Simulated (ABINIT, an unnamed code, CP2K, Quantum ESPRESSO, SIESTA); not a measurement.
# Code comparison for NbC (Fm-3m, 2 atoms in the cell)

Self-consistent single point.

```
NbC
1.0
    0.00000     2.22632     2.22632
    2.22632     0.00000     2.22632
    2.22632     2.22632     0.00000
Nb C
1 1
Direct
  0.00000   0.00000   0.00000
  0.50000   0.50000   0.50000
```

All programs got the same cell, k-point mesh and kind of occupations (in the unnamed code's words: kpoints.mp_grid.grid = 10 10 10; scf.occupations.method = gaussian; scf.occupations.width = 0.1 eV); potentials, basis and cutoffs are each program's usual ones.

```tsv
code	model	pressure (GPa)	k-points	cutoff
SIESTA	GGA PBE, numerical atomic orbitals DZP, PseudoDojo PBE standard norm-conserving potentials (rewritten from UPF to PSML)	8.80	560	grid 350 Ry
Quantum ESPRESSO	PBE, GBRV 1.5 ultrasoft (PBE) pseudopotentials	6.14	47	40 Ry
CP2K	PBE, GPW, DZVP-MOLOPT-PBE-GTH basis, GTH-PBE potentials (POTENTIAL_UZH)	9.64	504	grid 500 Ry
unnamed code	PBE, PAW files	6.57	47	420 eV
ABINIT	PBE, PAW (JTH v2.0 PBE PAW)	6.02	47	571 eV
```

The spread over the programs that give each value: pressure within 3.62 GPa.

The starting cell comes from a database of computed structures (which also holds hypothetical and non-ambient phases and stackings), without a prior relaxation at this level. Its lattice was rescaled by a random factor within 2.5 % of one. On the unnamed code's run: Spin polarisation is off. In the base run, with a pressure of about 7 GPa the cell is away from its equilibrium volume at this level.

Why do the programs differ, and what cannot be compared?

Differences of this kind can come from the potentials, where these differ, and from what each basis and cutoff leave unconverged. The zero of total energies and Fermi levels follows the potentials and each program's conventions, so they are not compared here. SIESTA and CP2K use small atom-centred bases, whose incompleteness enters pressures, forces and empty levels differently from a plane-wave cutoff. The unnamed code's pressure is given at a fixed set of plane waves, as the other plane-wave codes print theirs; with its correction for the finite basis it is 6.72 GPa. The programs reduce the same mesh by symmetry to different extents, which changes the work and not the result. In the pressure, SIESTA (by 2.65) and CP2K (by 3.50) lie more than 1 GPa from the median of the plane-wave programs.

Left out of this page: GPAW, Elk and FLEUR (not drawn, or without a comparable value).

The unnamed code is a quantum-chemistry and plane-wave program.

Keys are those of the unnamed code.
